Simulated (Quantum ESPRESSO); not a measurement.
Worked example: self-consistent single point of ZnS (P6_3mc, 12 atoms in the cell) in Quantum ESPRESSO.

Method of the run: PBE, GBRV 1.5 ultrasoft (PBE) pseudopotentials (plane waves; Quantum ESPRESSO).

The change in words: lattice scaled by 0.97; ecutwfc: 50 Ry → 30 Ry; ecutrho: 250 Ry → 150 Ry. Reference geometry:
```xyz
12
Lattice="3.7364 0.0000 0.0000 -1.8682 3.2358 0.0000 0.0000 0.0000 18.3276" Properties=species:S:1:pos:R:3 pbc="T T T"
Zn     0.0000     2.1572    15.2716
Zn     1.8682     1.0786     6.1078
Zn     1.8682     1.0786    12.2219
Zn     0.0000     2.1572     3.0581
Zn     0.0000     0.0000     9.1627
Zn     0.0000     0.0000    18.3265
S      0.0000     2.1572    17.5600
S      1.8682     1.0786     8.3962
S      1.8682     1.0786    14.5101
S      0.0000     2.1572     5.3463
S      0.0000     0.0000    11.4568
S      0.0000     0.0000     2.2930
```

Reference input (self-consistent single point, DFT, PBE, plane waves, GBRV 1.5 ultrasoft (PBE) pseudopotentials): ecutwfc = 50 Ry; ecutrho = 250 Ry; occupations = fixed; potentials = {Zn: zn_pbe_v1.uspp.F.UPF, S: s_pbe_v1.4.uspp.F.UPF}; K_POINTS = automatic 4 4 1 0 0 0; nbnd = 84; conv_thr = 1e-10 Ry. This run's input differs from it in these lines:

```diff
@@ -10,8 +10,8 @@
  ibrav = 4,
- celldm(1) = 7.060716723,
- celldm(3) = 4.90518287135,
+ celldm(1) = 6.848895054,
+ celldm(3) = 4.90518310158,
  nat = 12,
  ntyp = 2,
- ecutwfc = 50,
- ecutrho = 250,
+ ecutwfc = 30,
+ ecutrho = 150,
  occupations = 'fixed',
```

The program printed (abridged):

```
     Self-consistent Calculation

     iteration #  1     ecut=    30.00 Ry     beta= 0.70

     Threshold (ethr) on eigenvalues was too large:
     Diagonalizing with lowered threshold

     total energy              =   -2913.79537669 Ry
     estimated scf accuracy    <       0.74832612 Ry

     iteration #  2     ecut=    30.00 Ry     beta= 0.70

     total energy              =   -2913.95977976 Ry
     estimated scf accuracy    <       0.78638134 Ry

     iteration #  3     ecut=    30.00 Ry     beta= 0.70

     total energy              =   -2914.12952497 Ry
     estimated scf accuracy    <       0.01286735 Ry

   [... 8 blocks of this kind left out ...]

     iteration # 12     ecut=    30.00 Ry     beta= 0.70

     total energy              =   -2914.13252538 Ry
     estimated scf accuracy    <          3.8E-10 Ry

     iteration # 13     ecut=    30.00 Ry     beta= 0.70
     End of self-consistent calculation

     highest occupied, lowest unoccupied level (ev):     9.1524   12.0196

!    total energy              =   -2914.13252538 Ry
     estimated scf accuracy    <          1.4E-11 Ry

     convergence has been achieved in  13 iterations

     Forces acting on atoms (cartesian axes, Ry/au):

     atom    1 type  1   force =     0.00000000    0.00000000    0.00078158
     atom    2 type  1   force =     0.00000000   -0.00000000    0.00078158
     atom    3 type  1   force =     0.00000000    0.00000000    0.00130706
     atom    4 type  1   force =    -0.00000000    0.00000000    0.00130706
     atom    5 type  1   force =     0.00000000   -0.00000000    0.00158087
     atom    6 type  1   force =    -0.00000000    0.00000000    0.00158087
   [... lines left out ...]

     Total force =     0.004323     Total SCF correction =     0.000014

          total   stress  (Ry/bohr**3)                   (kbar)     P=     -127.16
  -0.00084837   0.00000000  -0.00000000         -124.80        0.00       -0.00
   0.00000000  -0.00084837  -0.00000000            0.00     -124.80       -0.00
  -0.00000000  -0.00000000  -0.00089655           -0.00       -0.00     -131.89

   JOB DONE.
```

The run converged in 13 iterations. Against the reference run the free energy rises by 515 meV/atom, the pressure goes from 7.43 to -12.72 GPa, the largest force goes from 0.031 to 0.041 eV/Å and the gap on the mesh goes from 2.417 to 2.867 eV. The negative pressure is an artefact: compression should raise the pressure, but at 30 Ry the plane-wave basis is too small and adds a large spurious (Pulay) stress. The energy rise likewise mixes the compression with the loss of basis functions, so neither change is the response of ZnS to compression alone.

The starting cell comes from a database of computed structures (which also holds hypothetical and non-ambient phases and stackings), without a prior relaxation at this level. Its lattice was rescaled by a random factor within 2.5 % of one. For this run, on top of that: lattice scaled by 0.97.

Cost on one core of a shared machine: roughly 30 s.
